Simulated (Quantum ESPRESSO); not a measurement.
Short convergence ladders for InP (R3m, 2 atoms in the cell)

```
CELL_PARAMETERS angstrom
      0.00000     2.92619     2.92619
      2.92619     0.00000     2.92619
      2.92619     2.92619     0.00000
ATOMIC_POSITIONS crystal
  In 0.00493 0.00493 0.00493
  P  0.25000 0.25000 0.25000
```

Base method: LDA (PZ), GBRV 1.5 ultrasoft (LDA) pseudopotentials (plane waves; Quantum ESPRESSO 7.5).

Base settings: ecutwfc = 40 Ry; ecutrho = 200 Ry; occupations = smearing; smearing = fd; degauss = 0.00147 Ry; potentials = {In: in_lda_v1.4.uspp.F.UPF, P: p_lda_v1.5.uspp.F.UPF}; K_POINTS = automatic 3 3 3 0 0 0; conv_thr = 1e-10 Ry; mixing_beta = 0.5.

The count of work is k-points × plane waves × bands × iterations; it is no time. 

**The wavefunction cutoff**

Moved along: ecutrho.

The second cell is the first with its lattice scaled by 0.98.

The mesh stays at the base's, so the ladder's end is converged at best in this setting alone.

Only quantities that move along the ladder and can be compared are tabulated; the gap is left out on so coarse a mesh.

| ecutwfc | free energy less the last step's (meV/atom) | energy of the compressed cell less the first (meV/atom) | pressure (GPa) | largest difference of a force vector from the last step's (eV/Å) | count of work / last |
|---|---|---|---|---|---|
| 18 Ry | 11193.16 | 337.41 | -288.68 | 0.046 | 0.12 |
| 28 Ry | 249.50 | 26.08 | -11.78 | 0.001 | 0.21 |
| 34 Ry | 81.99 | 20.67 | -0.18 | 0.000 | 0.28 |
| 60 Ry | 42.51 | 20.42 | -0.52 | 0.000 | 0.65 |
| 80 Ry | 0.00 | 20.54 | -0.32 | 0.000 | 1.0 |

Coarsest ecutwfc that holds the free energy within 5 meV/atom: not settled: the last two steps still differ by 43 meV/atom, over half the tolerance, so the ladder does not show it.

Coarsest ecutwfc that holds the forces within 0.01 eV/Å of the last step, with all finer ones: 28 Ry, at 0.21 of the last step's count of work; the step before is off by 0.046 eV/Å.

Coarsest ecutwfc that holds the energy of the compressed cell less the first within 2 meV/atom of the last step, with all finer ones: 34 Ry, at 0.28 of the last step's count of work; the step before is off by 5.5 meV/atom.

At the lowest cutoff the pressure lies 288 GPa under the last step's, the usual sign of Pulay stress in an incomplete plane-wave basis.

**The density cutoff**

The second cell is the first with its lattice scaled by 0.98.

The mesh stays at the base's, so the ladder's end is converged at best in this setting alone.

Only quantities that move along the ladder and can be compared are tabulated; the gap is left out on so coarse a mesh.

| ecutrho | free energy less the last step's (meV/atom) | energy of the compressed cell less the first (meV/atom) | pressure (GPa) |
|---|---|---|---|
| 80 Ry | -5.19 | 21.72 | -0.53 |
| 120 Ry | 0.07 | 21.00 | -0.70 |
| 160 Ry | 0.13 | 21.01 | -0.72 |
| 200 Ry | 0.00 | 21.00 | -0.71 |
| 240 Ry | -0.03 | 21.01 | -0.71 |
| 320 Ry | 0.01 | 21.00 | -0.71 |
| 400 Ry | -0.01 | 21.01 | -0.71 |
| 480 Ry | 0.00 | 21.02 | -0.71 |
| 640 Ry | 0.00 | 21.02 | -0.71 |

Coarsest ecutrho that holds the energy of the compressed cell less the first within 0.5 meV/atom of the last step, with all finer ones: 120 Ry; the step before is off by 0.70 meV/atom.

Coarsest ecutrho that holds the pressure within 0.05 GPa of the last step, with all finer ones: 120 Ry; the step before is off by 0.18 GPa.

Coarsest ecutrho that holds the free energy within 0.5 meV/atom of the last step, with all finer ones: 120 Ry; the step before is off by 5.2 meV/atom.

The energy difference between the two cells stays within 1 meV/atom of the last step's from 80 Ry on, the total only from 120 Ry on: much of the error is common to both cells and cancels.

On the base run: the starting cell has typed, rounded lattice constants, without a prior relaxation at this level. Its lattice was rescaled by up to half a per cent. One atom was moved a little off its site on purpose.
